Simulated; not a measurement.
Take Co3W (space group P6_3/mmc, No. 194; weakly magnetic (sensitive to the mesh)) as the base.

```yaml
crystal:
  lattice:
    - [5.04564, 0.00000, 0.00000]
    - [-2.52282, 4.36965, 0.00000]
    - [0.00000, 0.00000, 4.04459]
  atoms:
    - { symbol: Co, position: [0.83828, 0.67657, 0.25000] }
    - { symbol: Co, position: [0.16172, 0.32343, 0.75000] }
    - { symbol: Co, position: [0.16172, 0.83828, 0.75000] }
    - { symbol: Co, position: [0.83828, 0.16172, 0.25000] }
    - { symbol: Co, position: [0.32343, 0.16172, 0.25000] }
    - { symbol: Co, position: [0.67657, 0.83828, 0.75000] }
    - { symbol: W, position: [0.33333, 0.66667, 0.25000] }
    - { symbol: W, position: [0.66667, 0.33333, 0.75000] }
```

Computed with plane-wave PAW DFT at the PBEsol level (unnamed code 420 eV), no SOC.

Before the change:

Shortest interatomic distance: 2.448 Å

Now apply this change: a hydrostatic pressure of 3 GPa.

Problem. What happens to the shortest interatomic distance?

Solution. The shortest interatomic distance drops by 0.008 Å, from 2.448 Å to 2.440 Å.

The magnetic state is the one reached from the starting moments; the real material's order can differ, and small cells can't hold many antiferromagnetic ones. Load acts through the strain it causes; cell and atoms are relaxed under it. Stability against distortions was not tested. Seeded moments were not kept for the base.
